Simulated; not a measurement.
# NiSi (Pmmn): band-structure transport figures

Consider the following.

```
CELL_PARAMETERS angstrom
      2.97395     0.00000     0.00000
      0.00000     3.26440     0.00000
      0.00000     0.00000     4.66330
ATOMIC_POSITIONS crystal
  Si 0.00000 0.00000 0.15756
  Si 0.50000 0.50000 0.84244
  Ni 0.00000 0.00000 0.65656
  Ni 0.50000 0.50000 0.34344
```

Calculation: PBEsol, rigid bands (plane waves, PAW, scalar-relativistic). How the cell was made: cell and atoms relaxed with PBEsol.

```yaml
density of states at the Fermi level: 1.09 states/(eV·cell), both spins
bare Sommerfeld coefficient: 0.64 mJ/(mol of atoms·K²)
drude_plasma_energy: 5.0 (x), 4.8 (y), 5.5 (z) eV
root-mean-square Fermi velocity: 6.4e5 m/s
resistivity times τ: 19.6 (x), 21 (y), 16.4 (z) ×10⁻²² Ω·m·s
```

A metal at this level (no band gap); rigid bands, thermally averaged at 300 K, both spins. Spin-orbit coupling is left out. τ is one relaxation time for all states.

NiSi (Pmmn) is not the form stable at room temperature and pressure; it is a metastable, high-pressure, high- or low-temperature or hypothetical form. Treated as nonmagnetic (a ferromagnetic start lost its moment, other orders weren't tried): NiSi (Pmmn).
